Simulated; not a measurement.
Sc3SnC (Pm-3m), the program with PBEsol, DFPT electron-phonon coupling, linearised Boltzmann equation: phonon-limited resistivity 23.3 μΩ·cm at 300 K, 32.9 μΩ·cm at 400 K, current-weighted mean free path 8.6 nm, Drude plasma energy 3.00 eV.

Q: What Drude relaxation time do resistivity and plasma energy imply?

A: ω_p = 4.56e15 s⁻¹, so τ = 1/(ε₀ ω_p² ρ) = 23.3 fs, a damping ħ/τ of 28.2 meV.

Q: What is the classical skin depth at 1 GHz (nonmagnetic, μ₀ = 1.257×10⁻⁶ H/m)?

A: δ = √(ρ/(π f μ₀)) = 7680 nm.

Q: What temperature coefficient of resistance follows, and how does it compare with 1/T?

A: (ρ₄₀₀ − ρ₃₀₀)/(100 K × ρ₃₀₀) = 4.12×10⁻³ K⁻¹, against 1/T = 3.33×10⁻³ K⁻¹ for a resistivity proportional to T. It lies higher because phonons are still being populated at 300 K; impurities would add a constant and lower it.

A metal at this level (no band gap). Only scattering by harmonic phonons is included (no impurities, grain boundaries, electron-electron scattering or thermal expansion). Spin-orbit coupling is left out. Halving the electron mesh (20x20x20) moves the resistivity by up to 1 % at 300 K, the mean free path by up to 2 %. Smearing 0.20 eV; phonons on a 3x3x3 q mesh, which this run doesn't test.

Computed structure with no diffraction record at hand here (it may be known, metastable or hypothetical): Sc3SnC (Pm-3m).
